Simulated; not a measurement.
Functionals compared on a Au slab with (111) faces (7 atoms a cell, 7 planes), at the in-plane lattice given, in the program (plane waves, PAW). The structure was relaxed with PBE; the other rows are single points on it. Cutoff 420 eV (500 eV for r2SCAN).

End structure:

```xyz
7
Lattice="2.8850 0.0000 0.0000 1.4425 2.4985 0.0000 0.0000 0.0000 31.5000" Properties=species:S:1:pos:R:3 pbc="T T T"
Au     0.0000     0.0000     7.6589
Au     1.4425     0.8328    10.1649
Au     2.8850     1.6657    12.6197
Au     0.0000     0.0000    15.0668
Au     1.4425     0.8328    17.5139
Au     2.8850     1.6657    19.9687
Au     0.0000     0.0000    22.4746
```

Set-up: 7 atoms; mesh 12x12x1; 0.1 eV smearing; dipole correction on; all atoms relaxed; start symmetry kept, larger cells not searched; no spin, no spin-orbit, no U. These notes are the PBE run's.

```json
[
 {"functional": "PBE", "work function of the top face (eV)": "5.21", "rough cost of the single point": "–"},
 {"functional": "r2SCAN", "work function of the top face (eV)": "5.24", "rough cost of the single point": "around 50 core-seconds (rough)"}
]
```

The program is a quantum-chemistry and plane-wave code.
